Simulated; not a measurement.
Cost and result by functional for the adsorption energy of H on the 1x1 (001) (indexed on the two-atom tetragonal cell) surface of TiAl (cut with top plane Al), one in a 2x2 cell, started at the site 'bridge Al-Al (span 2.8 Å)', in the program (plane waves, PAW). Single points on the PBE structure, on one kind of machine; costs are rough ratios of the slab run's core time (references not counted) to the cheapest single point. r2SCAN's cost holds its higher cutoff (500 against 420 eV). The yardstick is r2SCAN, the highest level run here, not a measurement.

Slab: 21 atoms, 7.9 Å thick at the start under the adsorbate (thin: gaps and levels are the slab's own); k 5x5x1, smearing 0.1 eV, dipole-corrected; 8 atoms held, the rest relaxed; start symmetry kept, larger cells not searched; no spin, no spin-orbit, no U, no dispersion correction. At the end it is bonded to 2 Al. In PBE this state lies 0.08 eV over the lowest of the starts that converged ('top Al'). These notes are the PBE run's. Adsorption energies are against ½ H2(g). A negative adsorption energy means that the adsorbate is more stable on the surface than in its reference.

```tsv
functional	relative cost	adsorption energy (eV)	less r2SCAN (eV)
RPBE	1	-0.09	0.11
r2SCAN	2	-0.20	0.00
PBE (the relaxed run's value)	–	-0.17	0.03
```

Of the other levels, PBE lies closest to r2SCAN (0.03 eV) and RPBE furthest (0.11 eV). Differences are of unrounded values. Closeness to the yardstick is no proof of accuracy.

The program is a first-principles code.
